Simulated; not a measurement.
**A constructed model of the (0001) surface of hcp Ti (in the relaxation the top Ti plane sank by 0.75 Å), a layer of Mn in place of the second plane (bottom of the slab: a bare face, its two planes held)**

These are PBE (plane waves to 420 eV, PAW) values and carry that method's errors.

Model: 6-atom slab, 11.4 Å thick at the start, 15x15x1 mesh, Fermi-Dirac 0.1 eV, dipole correction, 2 atoms held, the rest relaxed; symmetry of the start imposed; spin-polarised, no spin-orbit, no U. The starting moment of 4 μB on Mn fell to 0.1 μB, but the Ti planes at the two faces keep opposed moments (0.5 μB at the bottom, −0.4 μB at the top), so the cell's total cancels without the slab being non-magnetic. It is one candidate, not shown to be the stable structure of the face.

* **work function of the top face**: 4.02 eV
* **energy released by relaxation**: 0.32 eV
* **magnetic moment of the cell**: 0.00 μB
* **cost**: very roughly 11 core-minutes
